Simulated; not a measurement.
F on the 1x1 (0001) surface of hexagonal WC (cut with top plane W), one in a 2x1 cell, energies for each (14.8 Å²). Energies are against ½ F2(g), without zero-point or thermal terms; each row is named by its start.

Level of theory: PBE (plane waves to 420 eV, PAW).

Model: 15-atom slab, 8.4 Å thick at the start under the adsorbate (thin: gaps and levels are the slab's own), 6x12x1 mesh, Fermi-Dirac 0.1 eV, dipole correction, 6 atoms held, the rest relaxed; each run with such symmetry as its start has; no spin, no spin-orbit, no U, no dispersion correction.

A negative adsorption energy means that the adsorbate is more stable on the surface than in its reference. Starts that drift may end in the same place. Heights count from the host atoms within 0.3 Å of the top one.

| starting site | E_ads (eV) | height (Å) | nearest host atom (Å) | bonded to | Δ work function (eV) | lateral drift (Å) |
|---|---|---|---|---|---|---|
| top W | -3.40 | 1.98 | W 1.91 | W | 1.41 | 0.0 |
| over C at depth 1.4 Å | -3.66 | 1.44 | W 2.23 | 3 W | -0.80 | 0.0 |
| hollow W-W-W | -3.47 | 1.55 | W 2.24 | 3 W | 0.21 | 0.1 |
| bridge W-W (span 2.9 Å) | -3.66 | 1.44 | W 2.23 | 3 W | -0.79 | 0.9 |
